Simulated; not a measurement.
Predicting a run: zincblende GaP (F-43m), uniaxial stress along [001] (tension)

Cell and atoms relaxed with PBEsol to each stress σ (compression positive); gaps by PBE with spin-orbit coupling, rigid bands (plane waves, PAW). Unloaded cell: a = b = c = 3.846 Å, α = β = γ = 60.00°.

```
σ (GPa)  strain along [001] (%)  gap (eV)
-------  ----------------------  --------
0                             0     1.555
-4.20                      4.08     1.336
-7.00                      6.64     1.206
-9.80                      9.16     1.055
```

### Question
Fit E_g = 1.555 eV + aσ + bσ² and ε = cσ + dσ² to the loaded rows by least squares.

### Answer
a = 0.0509 eV/GPa, b = 8.81e-06 eV/GPa²; c = -0.993 %/GPa, d = -0.00606 %/GPa².

### Question
One run was withheld, at σ = -1.40 GPa. Predict its gap and its strain along [001], then set them beside the run.

### Answer
E_g = 1.555 + (0.0509)(-1.40) + (8.81e-06)(-1.40)² = 1.484 eV and ε = (-0.993)(-1.40) + (-0.00606)(-1.40)² = 1.38 %. The run gave 1.478 eV and 1.40 %, misses of 0.006 eV and 0.02 percentage points.

Gaps are resolved to about 0.01 eV; third decimals are kept for the arithmetic. Every relaxation keeps the zincblende phase (space group I-4m2 under this load), so a transition, a distortion that breaks the symmetry or fracture can't show.
